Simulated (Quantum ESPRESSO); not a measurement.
**A short convergence ladder for In (I4/mmm, 1 atom in the cell)**

```yaml
crystal:
  lattice:
    - [1.62987, -1.62987, 2.48243]
    - [1.62987, 1.62987, 2.48243]
    - [-1.62987, -1.62987, 2.48243]
  atoms:
    - { symbol: In, position: [0.00000, 0.00000, 0.00000] }
```

Base method: PBE, PseudoDojo standard norm-conserving (PBE) pseudopotentials (plane waves; Quantum ESPRESSO 7.5).

Base settings: ecutwfc = 70 Ry; occupations = smearing; smearing = fd; degauss = 0.0073499 Ry; potentials = {In: In.upf}; K_POINTS = automatic 10 10 10 0 0 0; conv_thr = 1e-10 Ry; mixing_beta = 0.5.

The count of work is k-points × plane waves × bands × iterations; it is no time. Core times come from one kind of shared machine, to one figure; runs under 30 s give none.

**The size of a vacancy's supercell**

On In (I4/mmm, 2 atoms in the cell), and larger cells.

Steps: 2 x 1 x 1 supercell, one In atom taken out, nothing relaxed; 2 x 2 x 1 supercell, one In atom taken out, nothing relaxed; and so on, with the mesh thinned in proportion.

Only quantities that move along the ladder and can be compared are tabulated.

```tsv
atoms	unrelaxed vacancy energy (eV)	count of work / last	core time / last (rough)
2	0.445	0.54	0.1
4	0.479	1.1	0.4
8	0.395	1.0	1
```

Smallest size that holds the unrelaxed vacancy energy within 0.02 eV: not settled: the last two steps still differ by 0.085 eV, over half the tolerance, so the ladder does not show it.

On the base run: the starting cell has typed, rounded lattice constants, without a prior relaxation at this level. Its lattice was rescaled by up to half a per cent.
